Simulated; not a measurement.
Structure of liquid or glassy (it is in mid-quench) titania (Ti48O96) (periodic cell): The frame is taken from the quench, at a set temperature of 1885 K (mean kinetic temperature of the ramp that ends there 2014 K), run with the CHGNet potential and a short-range wall. O atoms were pushed apart under 1.9 Å during the dynamics, to hinder bonds among them. The volume is set by the preparation, not predicted. It is a model cell: composition and starting density were chosen by hand, and all elements were melted together. The stretch lasted under a few ps.

```xyz
144
Lattice="12.3106 0.0000 0.0000 0.0000 12.3106 0.0000 0.0000 0.0000 12.3106" Properties=species:S:1:pos:R:3 pbc="T T T"
Ti    12.1967     5.0195    10.0615
Ti     0.4384     2.0907     9.9634
Ti    10.2051     8.2418     9.3351
Ti    10.8672     0.6072     3.8099
Ti     7.3029     6.2725     9.1949
Ti     8.1499     3.2480     2.6677
Ti     8.4298     6.4658     0.1463
Ti     3.3386     2.7894     9.2749
Ti     3.3917     3.0181     3.8810
Ti     3.7828     5.5516     2.6651
Ti     0.1723     1.9795     1.2984
Ti    11.2996     5.1038     6.5392
Ti    11.3915     9.3752     3.6615
Ti    10.8601    11.0996    10.0078
Ti     8.7885     8.0307     3.6754
Ti     9.9051     2.8487    11.3019
Ti    10.3937    10.1057     6.4060
Ti     6.7023     2.7940    10.2164
Ti     2.1878     9.2614     8.7951
Ti     9.3809     0.0268     0.5129
Ti     2.9393     7.5720     5.7991
Ti     5.0327     0.0350    10.2489
Ti     3.7551     9.5059     0.1316
Ti     3.2508    11.5021     5.6506
Ti     2.2322     4.5901     0.1783
Ti     5.3621     1.5299     6.9349
Ti     6.3060     0.6729     0.8824
Ti    10.4277     4.2815     1.4412
Ti     2.8556     9.0162     2.9064
Ti     8.2923     0.9587     5.7419
Ti     5.4752     7.3822     1.5682
Ti     3.3756     0.0792     1.7517
Ti     0.9620     1.5896     6.0517
Ti     6.1973     3.1475     4.8788
Ti    11.0482     7.6148     1.1740
Ti     1.7732     4.8862     5.4056
Ti    12.1501     7.6686     6.5356
Ti     5.7719     6.3257     5.4784
Ti     0.1219    10.9481     1.5784
Ti     5.4299     9.5998    10.4694
Ti     8.7297     3.1804     7.9108
Ti     5.3331     4.9516    11.3543
Ti     0.7535    11.6360     7.9143
Ti     6.2439    10.4207     3.0331
Ti     0.8992     9.1896    11.2567
Ti     8.7601     6.9272     6.2793
Ti     7.7942    10.1624     8.8027
Ti     6.1788    10.7411     5.9916
O      6.4872    11.1438     9.6447
O     11.5700     0.2465     9.3887
O      4.0100     0.9984     0.5630
O      5.0383     3.8055     9.8432
O      2.8378     1.4666     3.0683
O     11.2139     3.3239     9.9924
O      7.2986     7.2165     1.2786
O      5.7189     6.4841    10.1803
O      4.9758    11.1557    11.5959
O      4.7889     7.8379     6.3694
O     12.2804     7.8859    12.2951
O      1.6717     3.0834     9.3600
O      0.8809     1.2364     7.6688
O      7.6084     4.3169     9.1227
O      2.2399     2.8970     5.4461
O      5.1215     5.5700     0.8443
O      9.0988     8.6787     6.0753
O      3.7984    10.4806     1.7262
O      0.7310     6.2495     5.7657
O      2.8024     7.0537     3.7473
O      9.5175     4.4716    11.9781
O     12.0018    10.6438    11.8946
O     12.1696    10.8795     6.6041
O      8.6896     5.0747     1.7221
O      5.3644     8.8271     3.1926
O      9.8434    12.0919    11.0764
O     11.7584     0.6504     5.4181
O      7.0799     4.2983    11.3466
O      6.6392     0.1106     6.7578
O     11.2594     6.4232    10.1399
O     12.1169    11.2403     3.2377
O     10.8548     0.1976     1.5209
O      2.2069     4.7369     3.6390
O      5.5680    11.9595     2.2955
O      9.4007    11.6565     5.9068
O     10.0345     3.1049     2.7746
O     11.8242     9.0967    10.0206
O      6.8794     8.8381     9.6154
O      1.4630     5.5220    10.9860
O      4.1046     9.8275     9.0474
O      7.1400    10.6909     4.6358
O      3.7100     8.1414     1.4187
O      1.4673     0.1269     1.5801
O      9.6133    10.8737     8.0336
O      7.5757     9.2443     2.7193
O      9.7990     4.5238     7.2391
O     10.2697     7.5350     2.8617
O      7.8033    11.8162     0.7866
O      2.6408     5.9283     1.2605
O     12.1811     9.0065     5.3914
O      5.3870     4.5995     5.6529
O      5.1206     6.4454     3.7125
O      7.9235     3.6529     4.3209
O      7.8785     6.9435    10.7955
O      9.9977     9.9173     4.4098
O      8.9490     1.1454     4.1430
O      3.2634     0.9715    10.0142
O     10.9552     9.5606     1.9020
O     11.6296     5.5793     1.3293
O      9.2196     1.6477     7.1251
O      7.0995     1.8142     2.1028
O      1.8168     8.0472     9.9603
O     12.1232     1.7786     2.9611
O      2.0178     0.2387     4.9888
O      2.5228    10.0913    11.4062
O      7.2094     6.2844     7.0984
O      4.8212     3.7405     3.0354
O      6.0618     1.5761    11.6675
O      0.6855     1.7505    11.5415
O     11.1612     8.6174     7.5586
O      1.2344     3.4760     1.2373
O      9.0446     9.4154    10.1102
O      1.0535     9.1493     2.1743
O      3.5138     2.7305     7.6652
O      4.7928    10.8424     4.7303
O      4.8801     1.9390     4.9293
O      8.9834     1.7688     0.0554
O     12.2513     5.7874     7.8616
O      2.3542    10.8252     7.2429
O      3.3829     3.8994    11.3885
O      1.1390    10.8502     9.4609
O      7.1303     2.6316     6.5364
O      6.8736     9.6634     7.0950
O     11.1033     2.5939     0.2851
O      9.2403     6.8835     8.4403
O      7.7734     6.8824     4.5715
O      0.1922     3.7905     6.1594
O     10.3744     6.5050     5.6138
O      5.7626     1.4758     9.1338
O      9.5486     7.8536     0.3758
O      3.3075     5.8793     6.3619
O      1.8161     7.9542     7.2539
O      5.6023     8.8801    12.1047
O      8.8742     2.4030     9.5008
O      2.3244     9.6946     4.6122
O      4.1998     0.1340     7.1515
```

All values below come from PBE, scalar-relativistic without spin-orbit coupling (plane waves to 420 eV, PAW). Sampling: the zone centre alone; Fermi-Dirac width 0.1 eV; no spin polarisation.

### Question
What static pressure (without the ions' kinetic part) does the frame have on this sampling and cutoff?

### Answer
34.5 kbar

### Question
Give the DFT forces beside those of the CHGNet potential, and the mean absolute difference of the components.

### Answer

| atom | Fx | Fy | Fz | Fx CHGNet | Fy CHGNet | Fz CHGNet |
|---|---|---|---|---|---|---|
| Ti1 | 1.46 | 3.48 | -1.31 | 1.81 | 2.91 | -1.33 |
| Ti2 | -3.89 | -4.28 | -1.72 | -4.19 | -3.93 | -1.68 |
| Ti3 | 1.59 | -1.81 | 0.60 | 1.09 | -2.07 | 0.54 |
| Ti4 | 1.84 | 0.27 | 0.20 | 1.71 | 0.40 | -0.13 |
| Ti5 | -0.13 | -1.04 | -0.54 | 0.15 | -0.78 | -0.25 |
| Ti6 | 2.68 | 0.26 | -2.34 | 1.84 | 0.12 | -1.90 |
| Ti7 | 0.25 | -1.70 | -1.24 | 0.10 | -1.72 | -0.91 |
| Ti8 | 4.99 | -1.73 | 4.99 | 5.18 | -1.53 | 5.68 |
| Ti9 | -2.57 | -4.82 | -0.43 | -2.14 | -4.39 | -0.02 |
| Ti10 | -2.09 | 0.42 | 1.17 | -1.18 | 0.57 | 0.59 |
| Ti11 | 3.37 | -1.52 | -2.12 | 2.94 | -1.40 | -1.84 |
| Ti12 | 1.70 | -1.28 | 0.60 | 1.76 | -0.88 | 0.13 |
| Ti13 | 3.00 | 0.23 | -1.58 | 3.50 | -0.11 | -1.41 |
| Ti14 | 0.27 | -0.57 | 1.35 | 0.21 | -0.70 | 1.41 |
| Ti15 | -2.34 | 4.67 | -0.88 | -2.31 | 4.69 | -0.93 |
| Ti16 | -2.30 | 1.29 | -1.82 | -2.45 | 0.94 | -1.84 |
| Ti17 | -0.66 | 2.88 | 0.22 | -0.58 | 2.41 | -0.28 |
| Ti18 | -0.17 | 0.99 | -0.88 | 0.18 | 0.63 | -0.87 |
| Ti19 | 2.68 | 1.49 | -2.02 | 2.86 | 1.71 | -1.87 |
| Ti20 | 2.48 | 1.80 | -2.76 | 2.81 | 1.87 | -2.46 |
| Ti21 | 2.09 | 0.10 | 0.07 | 2.08 | 0.15 | -0.02 |
| Ti22 | -2.51 | 4.06 | -1.19 | -1.85 | 3.73 | -0.88 |
| Ti23 | 2.17 | 1.13 | 3.92 | 2.68 | 0.77 | 3.19 |
| Ti24 | -1.68 | -1.86 | 1.17 | -0.98 | -1.97 | 1.13 |
| Ti25 | -2.69 | 0.69 | -2.38 | -2.40 | 0.86 | -1.45 |
| Ti26 | -2.52 | -2.39 | 2.83 | -2.28 | -1.60 | 2.16 |
| Ti27 | 0.56 | -0.42 | 2.41 | 0.36 | -0.35 | 2.45 |
| Ti28 | 0.00 | 1.54 | -2.04 | 0.13 | 0.99 | -2.08 |
| Ti29 | -2.51 | -0.24 | 3.33 | -2.28 | 0.17 | 2.87 |
| Ti30 | 1.55 | -3.51 | 3.62 | 0.77 | -2.89 | 3.56 |
| Ti31 | 2.34 | 1.55 | 0.67 | 1.53 | 1.06 | 0.90 |
| Ti32 | -1.68 | 1.01 | 2.66 | -1.69 | 0.19 | 3.27 |
| Ti33 | -0.06 | 1.50 | -5.48 | 0.28 | 1.56 | -5.76 |
| Ti34 | 0.22 | 3.26 | 0.50 | 0.10 | 2.69 | 0.41 |
| Ti35 | 2.62 | -0.57 | -0.19 | 2.95 | -0.41 | -0.55 |
| Ti36 | 1.14 | -2.15 | 1.87 | 1.43 | -1.70 | 1.74 |
| Ti37 | 2.74 | 0.34 | -0.15 | 3.18 | -0.41 | -0.32 |
| Ti38 | -0.22 | 3.08 | 1.30 | -0.37 | 3.11 | 1.01 |
| Ti39 | 0.69 | -0.38 | -3.12 | 0.77 | -0.25 | -3.67 |
| Ti40 | 2.59 | 0.01 | -5.37 | 1.62 | -0.20 | -5.23 |
| Ti41 | -0.62 | 0.72 | -0.24 | -1.24 | 0.79 | -0.53 |
| Ti42 | 0.04 | 0.71 | -2.10 | 0.15 | 1.19 | -1.88 |
| Ti43 | 0.80 | 0.41 | -1.26 | 0.50 | 0.22 | -0.85 |
| Ti44 | -0.67 | -1.81 | 1.97 | -1.07 | -1.41 | 1.85 |
| Ti45 | -4.62 | -0.71 | 0.62 | -3.69 | -0.81 | 0.76 |
| Ti46 | -0.53 | 0.95 | 2.56 | -0.69 | 0.87 | 2.70 |
| Ti47 | -0.45 | -0.07 | -1.38 | -0.74 | -0.54 | -1.16 |
| Ti48 | -2.25 | 1.77 | 1.25 | -2.55 | 1.71 | 1.37 |
| O49 | -0.41 | 1.48 | 0.15 | -0.34 | 1.88 | 0.03 |
| O50 | 1.43 | 0.78 | -0.92 | 1.79 | 0.89 | -1.33 |
| O51 | 1.35 | 0.79 | -1.12 | 1.52 | 1.11 | -1.56 |
| O52 | 1.80 | -0.75 | 0.04 | 1.30 | -0.64 | -0.26 |
| O53 | 2.19 | 2.40 | 0.35 | 2.12 | 2.22 | 0.12 |
| O54 | 2.45 | 0.17 | -0.40 | 2.29 | 0.38 | -0.85 |
| O55 | -2.43 | 0.12 | 0.72 | -2.29 | 0.05 | 0.58 |
| O56 | -1.27 | -2.13 | 0.10 | -1.78 | -2.31 | 0.13 |
| O57 | -0.59 | -0.43 | 0.58 | -0.60 | 0.00 | 0.79 |
| O58 | -0.67 | -1.15 | -2.35 | -0.54 | -1.27 | -2.23 |
| O59 | 2.35 | 1.15 | -1.08 | 2.19 | 1.08 | -0.81 |
| O60 | -2.72 | 3.99 | -0.52 | -2.83 | 4.08 | -0.51 |
| O61 | 0.33 | -0.58 | 3.28 | 0.39 | -0.48 | 3.98 |
| O62 | -0.99 | 1.62 | -1.96 | -0.90 | 1.46 | -1.65 |
| O63 | 1.27 | 0.97 | -0.65 | 0.99 | 0.63 | -0.56 |
| O64 | -0.09 | 1.75 | 1.44 | -0.13 | 1.29 | 1.21 |
| O65 | -1.05 | -1.32 | -0.03 | -1.07 | -1.01 | 0.02 |
| O66 | -1.83 | -0.45 | -0.35 | -1.85 | -0.23 | -0.07 |
| O67 | -0.01 | -0.07 | -2.93 | -0.06 | 0.00 | -2.93 |
| O68 | 0.11 | 2.40 | 0.49 | -0.06 | 2.19 | 0.60 |
| O69 | 0.85 | 0.32 | -0.92 | 0.91 | 0.66 | -0.80 |
| O70 | 1.00 | 0.24 | 0.41 | 0.62 | 0.47 | 0.30 |
| O71 | -1.65 | 0.50 | 1.56 | -1.54 | 0.39 | 1.36 |
| O72 | -0.54 | -1.34 | 1.34 | -0.46 | -1.13 | 1.42 |
| O73 | -1.67 | -0.61 | -1.61 | -2.06 | -0.64 | -1.41 |
| O74 | -0.55 | -1.11 | -0.08 | -0.80 | -1.29 | 0.05 |
| O75 | -0.98 | 1.74 | -1.89 | -1.02 | 1.70 | -1.66 |
| O76 | -2.66 | -0.57 | 1.95 | -2.44 | -0.39 | 1.99 |
| O77 | 0.99 | 1.29 | -1.15 | 1.15 | 1.27 | -0.99 |
| O78 | -1.05 | 0.22 | 0.51 | -1.40 | 0.65 | 0.58 |
| O79 | -1.66 | 0.78 | 4.41 | -1.63 | 0.40 | 4.54 |
| O80 | 0.82 | -0.66 | 1.41 | 1.21 | -0.72 | 1.51 |
| O81 | 2.07 | -1.60 | -0.58 | 1.41 | -1.51 | -0.27 |
| O82 | -0.64 | 1.42 | -0.87 | -0.65 | 1.32 | -0.91 |
| O83 | -0.66 | 1.13 | -0.86 | -0.86 | 1.19 | -0.53 |
| O84 | -1.58 | 0.01 | 0.12 | -0.99 | -0.32 | 0.17 |
| O85 | -2.74 | 0.11 | -1.46 | -2.36 | 0.41 | -1.60 |
| O86 | -1.44 | -1.24 | -0.45 | -1.31 | -1.34 | -0.84 |
| O87 | -2.29 | -1.70 | 0.32 | -2.24 | -1.67 | 0.07 |
| O88 | -0.59 | -1.24 | 2.04 | -0.92 | -1.35 | 1.96 |
| O89 | 3.19 | 0.64 | -2.23 | 3.33 | 0.87 | -2.28 |
| O90 | 0.00 | -1.67 | -1.95 | -0.05 | -1.64 | -1.62 |
| O91 | -1.14 | -1.29 | -1.53 | -1.26 | -1.16 | -1.81 |
| O92 | -0.05 | -1.81 | 2.32 | 0.12 | -1.34 | 2.48 |
| O93 | 3.94 | -1.36 | 0.07 | 4.50 | -1.61 | -0.09 |
| O94 | -1.54 | -1.37 | 0.62 | -1.58 | -1.49 | 0.78 |
| O95 | 0.09 | -0.78 | 3.28 | -0.13 | -0.77 | 3.45 |
| O96 | -4.12 | -1.49 | 0.92 | -4.29 | -1.72 | 0.73 |
| O97 | 1.14 | -0.05 | 1.51 | 1.04 | 0.07 | 1.10 |
| O98 | -0.41 | -1.44 | -1.83 | -0.35 | -1.34 | -2.03 |
| O99 | 0.69 | -1.54 | -0.32 | 0.55 | -1.21 | -0.09 |
| O100 | 1.15 | -0.76 | -1.37 | 1.14 | -0.81 | -1.15 |
| O101 | -1.35 | 0.58 | 0.59 | -0.92 | 0.67 | 0.64 |
| O102 | 2.23 | -0.90 | 1.31 | 2.42 | -1.09 | 1.15 |
| O103 | -1.89 | 0.15 | -0.68 | -2.34 | 0.16 | -0.82 |
| O104 | 1.64 | 0.25 | -2.11 | 1.73 | 0.24 | -2.21 |
| O105 | 2.42 | -0.76 | -0.34 | 2.00 | -0.68 | -0.40 |
| O106 | 0.11 | 0.10 | -1.73 | -0.22 | 0.01 | -1.64 |
| O107 | -1.14 | 0.95 | 0.52 | -0.86 | 0.81 | 0.58 |
| O108 | 1.11 | -0.21 | -1.00 | 1.29 | -0.44 | -1.14 |
| O109 | -0.24 | 1.32 | 0.05 | -0.15 | 1.10 | -0.22 |
| O110 | 0.29 | 0.31 | 0.69 | 0.34 | 0.08 | 0.62 |
| O111 | -1.02 | -0.41 | 3.30 | -1.13 | -0.26 | 3.39 |
| O112 | -0.06 | 0.65 | 1.60 | -0.24 | 0.84 | 1.45 |
| O113 | -0.23 | 0.11 | 0.37 | -0.57 | 0.30 | 0.07 |
| O114 | -1.72 | -0.01 | -0.44 | -1.58 | 0.00 | -0.48 |
| O115 | -0.07 | 1.49 | 0.10 | 0.19 | 1.33 | 0.05 |
| O116 | 0.41 | 0.12 | -2.70 | 0.70 | 0.39 | -2.74 |
| O117 | 1.00 | -0.79 | 1.57 | 1.23 | -0.97 | 2.01 |
| O118 | -2.34 | 0.64 | 3.69 | -2.65 | 1.06 | 4.05 |
| O119 | -0.44 | -1.08 | 0.33 | -0.36 | -1.10 | 0.22 |
| O120 | 2.09 | 0.15 | -0.68 | 2.39 | 0.63 | -0.61 |
| O121 | 1.98 | 1.29 | 0.01 | 1.80 | 1.08 | 0.42 |
| O122 | 2.52 | -0.59 | -4.07 | 2.57 | -0.74 | -4.99 |
| O123 | -1.97 | 0.69 | 0.30 | -1.97 | 0.73 | 0.34 |
| O124 | 0.31 | -0.75 | 1.52 | -0.11 | -0.98 | 1.33 |
| O125 | -2.28 | -0.97 | 0.86 | -2.32 | -0.74 | 0.71 |
| O126 | -0.94 | -0.18 | 1.91 | -0.60 | 0.10 | 2.45 |
| O127 | -0.28 | -0.07 | -0.36 | -0.65 | -0.10 | -0.35 |
| O128 | 2.00 | 0.06 | 0.83 | 2.28 | -0.41 | 0.39 |
| O129 | 0.53 | -2.56 | 0.42 | 0.42 | -2.07 | 0.02 |
| O130 | -2.13 | -0.08 | -1.07 | -1.51 | -0.15 | -0.46 |
| O131 | 1.82 | -1.32 | 3.38 | 1.88 | -1.50 | 3.26 |
| O132 | 1.09 | 2.03 | 2.15 | 1.07 | 1.88 | 2.14 |
| O133 | -0.88 | 1.40 | -0.22 | -0.67 | 1.31 | -0.16 |
| O134 | -1.18 | -1.35 | 0.88 | -1.27 | -1.36 | 0.73 |
| O135 | 0.05 | -1.02 | -1.05 | 0.11 | -1.44 | -1.13 |
| O136 | 2.22 | -0.16 | -0.41 | 2.34 | -0.23 | -0.66 |
| O137 | 0.98 | 0.35 | -1.39 | 0.83 | 0.24 | -1.53 |
| O138 | -0.84 | -0.37 | -1.56 | -1.16 | -0.07 | -1.82 |
| O139 | -2.01 | -1.23 | -1.88 | -2.19 | -1.31 | -1.73 |
| O140 | -0.65 | 1.70 | 0.20 | -0.93 | 1.79 | 0.30 |
| O141 | -1.57 | -2.01 | 1.58 | -1.34 | -1.87 | 2.01 |
| O142 | -0.72 | -0.87 | 2.55 | -0.84 | -0.84 | 2.72 |
| O143 | 2.24 | -0.79 | -1.05 | 2.39 | -0.93 | -0.90 |
| O144 | 1.02 | 0.90 | -1.79 | 0.83 | 0.97 | -1.73 |
(forces in eV/Å)
Mean absolute difference 0.228 eV/Å against an r.m.s. DFT component of 1.69 eV/Å.
